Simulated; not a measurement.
The starting structures come from a database of crystals and need not be the phases stable at ambient conditions.

By LDA and PBEsol, the system below comes out a metal.

Here is the system:

```yaml
crystal:
  lattice:
    - [4.13287, 0.00000, 0.00000]
    - [0.00000, 5.00875, 0.00000]
    - [2.06644, 0.00000, 3.57917]
  atoms:
    - { symbol: Fe, position: [0.00000, 0.00000, 0.00000] }
    - { symbol: Fe, position: [0.00000, 0.50000, 0.00000] }
    - { symbol: Fe, position: [0.66667, 0.25000, 0.66667] }
    - { symbol: Fe, position: [0.33333, 0.75000, 0.33333] }
    - { symbol: Ge, position: [0.66667, 0.75000, 0.66667] }
    - { symbol: Ge, position: [0.33333, 0.25000, 0.33333] }
```

Space group of this cell: P6_3/mmc. The cell is taken as given; by PBEsol its mean pressure is -8.8 GPa.

Signs of the converged moments (0: under 0.4 μB), in the order of the atoms: + + + + 0 0.

G/A is the ballistic conductance of the perfect crystal per cross-sectional area, without scattering. The current runs along the normal of the first two printed vectors, which is the (001) plane in the printed axes and a (100) plane in the usual hexagonal ones. All runs by the program, plane waves and PAW, without spin-orbit coupling; the base is PBEsol.

```csv
run,mean pressure (GPa),"G/A, both spins (10¹⁵ S/m²)"
base,-8.8,0.91
all lengths scaled by 0.98,0.5,(withheld)
all lengths scaled by 1.02,-15.4,0.86
lda in place of pbesol,-16.4,0.83
"lengths across the current scaled by 0.98, ions clamped",-3.1,0.86
"lengths across the current scaled by 1.02, ions clamped",-13.3,0.90
"lengths along the current scaled by 0.97, ions clamped",-4.4,(withheld)
"lengths along the current scaled by 1.03, ions clamped",-12.3,(withheld)
```

Problem. What belongs in the gaps?

Solution. 
- all lengths scaled by 0.98, G/A, both spins (10¹⁵ S/m²): 0.82
- lengths along the current scaled by 0.97, ions clamped, G/A, both spins (10¹⁵ S/m²): 0.89
- lengths along the current scaled by 1.03, ions clamped, G/A, both spins (10¹⁵ S/m²): 0.88
